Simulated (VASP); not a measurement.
**TlBr: transverse stress against strain**

TlBr (CsCl type, Pm-3m, 33.110 Å³/atom and stress up to 0.08 GPa in the relaxed cell, cube axes along x, y and z) under a strain ε along a cube axis (axis z), the other axes held. PBE in VASP (plane waves, PAW), 480 eV, 8×8×8 Γ-centred mesh, Gaussian smearing 0.05 eV; ions are relaxed, or left where forces stay under 0.02 eV/Å, within the symmetry of each cell. Stress is positive for a compressed cell.

Here s stands for strain and y for stress xx.

| strain (%) | stress xx (GPa) |
|---|---|
| -3.00 | ? |
| -1.50 | 0.27 |
| -1.00 | 0.21 |
| -0.50 | 0.14 |
| 0.00 | 0.08 |
| 0.50 | 0.02 |
| 1.00 | -0.04 |
| 1.50 | -0.09 |

Fit y against s with a straight line, and predict the withheld value at s = -3.00.

Means: s 0, y 0.084. About the means, the sum of products is -0.85000 and the sum of squares of s is 7.0000; the slope is their ratio. Least squares gives y = 0.084 - 0.1214·s. Residuals (row less fit): 0.004, 0.005, -0.005, -0.004, -0.003, -0.003, 0.008; standard error 0.006 (degrees of freedom: 5). The slope gives the elastic constant C12 = 12.1 ± 0.2 GPa (± standard error of the fit, which holds the terms cut off). At the withheld row, y = 0.084 - 0.1214 × (-3.0) = 0.448 GPa. The calculation gives 0.49 GPa, 0.042 GPa above the prediction (7.2 % of the range of y in the table). The row lies outside the fitted rows, so this is an extrapolation. The scatter of the fitted rows lies at the last printed digit.

A polynomial of degree 2 through the 12 other runs of the series gives 0.49 there, so most of the miss is curvature that the fit leaves out. The primitive cell can neither tilt nor turn polar against its symmetry, as such crystals can under strain. Spin-orbit coupling is left out, which can shift these values for the heavy elements here. Rows are the converged runs of the series near zero and its far end, less any whose ions stayed unrelaxed beside relaxed ones; series whose fitted rows scatter by over a few per cent of the range, as at a crossing or softening among them, aren't shown in this form. Most that stay on the fit to the last digits aren't either.
